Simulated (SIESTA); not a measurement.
Convergence test for ZnNiF4 (P-1, 12 atoms in the cell)

```yaml
crystal:
  lattice:
    - [5.03589, 0.00000, 0.00000]
    - [-0.00759, 5.06259, 0.00000]
    - [-2.46359, -2.46654, 5.00452]
  atoms:
    - { symbol: Zn, position: [0.74961, 0.75179, 0.49974] }
    - { symbol: Zn, position: [0.25039, 0.24821, 0.50026] }
    - { symbol: Ni, position: [0.00000, 0.50000, 0.00000], spin: 2.0 }
    - { symbol: Ni, position: [0.50000, 0.00000, 0.00000], spin: 2.0 }
    - { symbol: F, position: [0.07300, 0.16362, 0.73873] }
    - { symbol: F, position: [0.92700, 0.83638, 0.26127] }
    - { symbol: F, position: [0.33942, 0.43421, 0.25662] }
    - { symbol: F, position: [0.66058, 0.56579, 0.74338] }
    - { symbol: F, position: [0.84004, 0.33601, 0.25631] }
    - { symbol: F, position: [0.15996, 0.66399, 0.74369] }
    - { symbol: F, position: [0.57196, 0.06872, 0.73792] }
    - { symbol: F, position: [0.42804, 0.93128, 0.26208] }
```
(The spins are starting values, not results.)

Method: SIESTA with GGA PBEsol+U, numerical atomic orbitals DZP, PseudoDojo PBEsol standard norm-conserving potentials (rewritten from UPF to PSML).

The starting cell comes from a database of computed structures (which also holds hypothetical and non-ambient phases and stackings), without a prior relaxation at this level. Its lattice was rescaled by a random factor within 2.5 % of one. The magnetic order is the one reached from the typed start; others were not searched systematically. With U or open f shells several self-consistent states can exist. Values carry the incompleteness of an atom-centred basis. In the base run, with a pressure of about -7 GPa the cell is away from its equilibrium volume at this level. The shifted mesh does not hold Γ, so a gap read on it misses any band edge there.

Held fixed: XC.functional = GGA; XC.authors = PBEsol; potentials = PseudoDojo PBEsol standard; PAO.BasisSize = DZP; PAO.EnergyShift = 0.01 Ry; kgrid.MonkhorstPack = 5 5 5 shifted by 0.5 0.5 0.5; OccupationFunction = FD; ElectronicTemperature = 0.02 eV; Spin = polarized; DFTU.ProjectorGenerationMethod = 2; DFTU.CutoffNorm = 0.9; DFTU.FirstIteration = true; DFTU.proj = [Ni 1, n=3 2, 6.20 0.00, 0.00 0.00]; MaxSCFIterations = 150; SCF.Mixer.Method = Pulay; SCF.Mixer.Weight = 0.1; SCF.Mixer.History = 6; SCF.DM.Tolerance = 1.0E-04.

One setting was refined from run 1 to run 12; energies are per atom, relative to the last run.

```
run  ΔF (meV/atom)  pressure (GPa)  largest force (eV/Å)  gap on the mesh (eV)  size of the net moment (μB/atom)  iterations         ending
---  -------------  --------------  --------------------  --------------------  --------------------------------  ----------  -------------
1                –               –                     –                     –                                 –         150  not converged
2                –               –                     –                     –                                 –         150  not converged
3                –               –                     –                     –                                 –         150  not converged
4                –               –                     –                     –                                 –         150  not converged
5             -3.3           -6.88                 0.506                 3.842                              0.33          44      converged
6             -2.9           -6.90                 0.508                 3.842                              0.33          34      converged
7            -1.63           -6.94                 0.511                 3.843                              0.33          56      converged
8            -0.89           -6.97                 0.507                 3.843                              0.33          39      converged
9            -0.60           -6.98                 0.507                 3.843                              0.33          59      converged
10           -0.40           -6.98                 0.508                 3.843                              0.33          34      converged
11           -0.05           -6.98                 0.507                 3.843                              0.33          33      converged
12            0.00           -6.99                 0.507                 3.843                              0.33          34      converged
```

Q: Which keyword was swept?

A: One answer among several that fit: MeshCutoff, over 140 Ry, 175 Ry, 210 Ry, 245 Ry, 280 Ry, 315 Ry, 350 Ry, 402 Ry, 455 Ry, 525 Ry, 612 Ry, 700 Ry.
